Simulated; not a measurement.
Defect: Sn vacancy in orthorhombic SrSnO3, charge state -4. Computed with PBE, PAW (plane waves to 420 eV).

80-site cell at the relaxed PBE lattice, one k-point at (0.250, 0.250, 0.250), smearing 0.01 eV, spin-restricted, no finite-size correction. Energies are static. The charge state is imposed; whether it is stable for some Fermi level was not computed. Forms of the defect that were not tried may lie lower.

Barriers: single points on a 2×2×2 k-point mesh shifted by half a step at the bands' geometries.

Relaxed starting cell (atoms counted from 1):

```yaml
crystal:
  lattice:
    - [11.62055, 0.00000, 0.00000]
    - [0.00000, 8.17892, 0.00000]
    - [0.00000, 0.00000, 11.55157]
  atoms:
    - { symbol: Sr, position: [0.48491, 0.75266, 0.00830] }
    - { symbol: Sr, position: [0.48417, 0.75386, 0.49758] }
    - { symbol: Sr, position: [0.97739, 0.72792, 0.02409] }
    - { symbol: Sr, position: [0.98546, 0.73259, 0.48783] }
    - { symbol: Sr, position: [0.20627, 0.71968, 0.24712] }
    - { symbol: Sr, position: [0.22616, 0.75193, 0.74357] }
    - { symbol: Sr, position: [0.75885, 0.73362, 0.25714] }
    - { symbol: Sr, position: [0.73313, 0.75509, 0.74408] }
    - { symbol: Sr, position: [0.24167, 0.26611, 0.24404] }
    - { symbol: Sr, position: [0.26708, 0.24500, 0.75698] }
    - { symbol: Sr, position: [0.79384, 0.28028, 0.25395] }
    - { symbol: Sr, position: [0.77407, 0.24816, 0.75751] }
    - { symbol: Sr, position: [0.02280, 0.27232, 0.47681] }
    - { symbol: Sr, position: [0.01469, 0.26780, 0.01341] }
    - { symbol: Sr, position: [0.51530, 0.24744, 0.49279] }
    - { symbol: Sr, position: [0.51606, 0.24625, 0.00346] }
    - { symbol: Sn, position: [0.00012, 0.50003, 0.75051] }
    - { symbol: Sn, position: [0.50012, 0.50006, 0.25052] }
    - { symbol: Sn, position: [0.50009, 0.50006, 0.75053] }
    - { symbol: Sn, position: [0.00009, 0.00003, 0.25053] }
    - { symbol: Sn, position: [0.00011, 0.00006, 0.75056] }
    - { symbol: Sn, position: [0.50014, 0.00005, 0.25053] }
    - { symbol: Sn, position: [0.50009, 0.00006, 0.75053] }
    - { symbol: Sn, position: [0.25037, 0.99335, 0.00038] }
    - { symbol: Sn, position: [0.25073, 0.99919, 0.50077] }
    - { symbol: Sn, position: [0.74946, 0.00089, 0.00030] }
    - { symbol: Sn, position: [0.74981, 0.00677, 0.50071] }
    - { symbol: Sn, position: [0.25334, 0.50214, 0.99441] }
    - { symbol: Sn, position: [0.25586, 0.49996, 0.50383] }
    - { symbol: Sn, position: [0.74436, 0.50013, 0.99720] }
    - { symbol: Sn, position: [0.74685, 0.49796, 0.50668] }
    - { symbol: O, position: [0.26064, 0.75178, 0.46535] }
    - { symbol: O, position: [0.27285, 0.74994, 0.95276] }
    - { symbol: O, position: [0.75743, 0.75579, 0.47171] }
    - { symbol: O, position: [0.74910, 0.75292, 0.95778] }
    - { symbol: O, position: [0.99494, 0.76460, 0.28083] }
    - { symbol: O, position: [0.00544, 0.75013, 0.79544] }
    - { symbol: O, position: [0.52595, 0.75100, 0.28317] }
    - { symbol: O, position: [0.51261, 0.74882, 0.79135] }
    - { symbol: O, position: [0.47432, 0.24912, 0.21787] }
    - { symbol: O, position: [0.48759, 0.25129, 0.70974] }
    - { symbol: O, position: [0.00518, 0.23548, 0.22034] }
    - { symbol: O, position: [0.99478, 0.24995, 0.70560] }
    - { symbol: O, position: [0.24273, 0.24434, 0.02945] }
    - { symbol: O, position: [0.25112, 0.24716, 0.54329] }
    - { symbol: O, position: [0.73957, 0.24830, 0.03566] }
    - { symbol: O, position: [0.72738, 0.25018, 0.54832] }
    - { symbol: O, position: [0.35531, 0.53887, 0.14742] }
    - { symbol: O, position: [0.35584, 0.54430, 0.64901] }
    - { symbol: O, position: [0.84653, 0.53115, 0.13199] }
    - { symbol: O, position: [0.85138, 0.53725, 0.65367] }
    - { symbol: O, position: [0.35588, 0.94787, 0.14574] }
    - { symbol: O, position: [0.35634, 0.95698, 0.64754] }
    - { symbol: O, position: [0.85264, 0.95827, 0.14054] }
    - { symbol: O, position: [0.85251, 0.96760, 0.64946] }
    - { symbol: O, position: [0.10932, 0.94785, 0.10248] }
    - { symbol: O, position: [0.10629, 0.94984, 0.60719] }
    - { symbol: O, position: [0.59873, 0.97444, 0.09909] }
    - { symbol: O, position: [0.60461, 0.95795, 0.60698] }
    - { symbol: O, position: [0.40578, 0.47640, 0.40350] }
    - { symbol: O, position: [0.39675, 0.45349, 0.89438] }
    - { symbol: O, position: [0.88274, 0.47067, 0.40623] }
    - { symbol: O, position: [0.89462, 0.45815, 0.89338] }
    - { symbol: O, position: [0.14753, 0.04172, 0.36054] }
    - { symbol: O, position: [0.14772, 0.03248, 0.85162] }
    - { symbol: O, position: [0.64432, 0.05235, 0.35536] }
    - { symbol: O, position: [0.64389, 0.04304, 0.85348] }
    - { symbol: O, position: [0.40142, 0.02578, 0.40191] }
    - { symbol: O, position: [0.39556, 0.04220, 0.89407] }
    - { symbol: O, position: [0.89088, 0.05218, 0.39864] }
    - { symbol: O, position: [0.89395, 0.05022, 0.89394] }
    - { symbol: O, position: [0.11739, 0.52960, 0.09474] }
    - { symbol: O, position: [0.10557, 0.54193, 0.60759] }
    - { symbol: O, position: [0.59447, 0.52368, 0.09755] }
    - { symbol: O, position: [0.60342, 0.54659, 0.60667] }
    - { symbol: O, position: [0.15380, 0.46874, 0.36897] }
    - { symbol: O, position: [0.14885, 0.46288, 0.84736] }
    - { symbol: O, position: [0.64490, 0.46125, 0.35364] }
    - { symbol: O, position: [0.64436, 0.45577, 0.85204] }
```
Cell charge -4.

End state 1 differs by these moves (Å; atoms that move under 0.25 Å are left out):

```json
[
 {"atom": "2", "element": "Sr", "Δx": "-0.33", "Δy": "-0.28", "Δz": "0.07"},
 {"atom": "3", "element": "Sr", "Δx": "0.06", "Δy": "0.22", "Δz": "-0.20"},
 {"atom": "4", "element": "Sr", "Δx": "0.26", "Δy": "0.01", "Δz": "0.07"},
 {"atom": "5", "element": "Sr", "Δx": "0.34", "Δy": "0.10", "Δz": "0.19"},
 {"atom": "6", "element": "Sr", "Δx": "0.01", "Δy": "-0.20", "Δz": "-0.20"},
 {"atom": "7", "element": "Sr", "Δx": "-0.29", "Δy": "0.17", "Δz": "-0.05"},
 {"atom": "9", "element": "Sr", "Δx": "0.36", "Δy": "0.05", "Δz": "0.34"},
 {"atom": "10", "element": "Sr", "Δx": "-0.03", "Δy": "0.18", "Δz": "-0.22"},
 {"atom": "11", "element": "Sr", "Δx": "-0.34", "Δy": "-0.27", "Δz": "0.05"},
 {"atom": "13", "element": "Sr", "Δx": "0.24", "Δy": "0.07", "Δz": "0.23"},
 {"atom": "14", "element": "Sr", "Δx": "0.10", "Δy": "-0.16", "Δz": "-0.23"},
 {"atom": "15", "element": "Sr", "Δx": "-0.28", "Δy": "0.16", "Δz": "0.16"},
 {"atom": "29", "element": "Sn", "Δx": "-3.01", "Δy": "-0.02", "Δz": "-3.00"},
 {"atom": "40", "element": "O", "Δx": "0.31", "Δy": "-0.02", "Δz": "-0.12"},
 {"atom": "42", "element": "O", "Δx": "-0.33", "Δy": "0.12", "Δz": "-0.21"},
 {"atom": "60", "element": "O", "Δx": "-0.03", "Δy": "-0.06", "Δz": "-0.25"},
 {"atom": "76", "element": "O", "Δx": "-0.25", "Δy": "0.02", "Δz": "-0.28"}
]
```

### Question
Give the forward and backward barriers to end state 1 at the level PBE, PAW.

### Answer
forward 5.00 eV, backward 5.00 eV; at the saddle point atom 29 has neighbours O at 1.86, O at 1.98, O at 2.02, O at 2.08 Å. The saddle point's order was not checked.
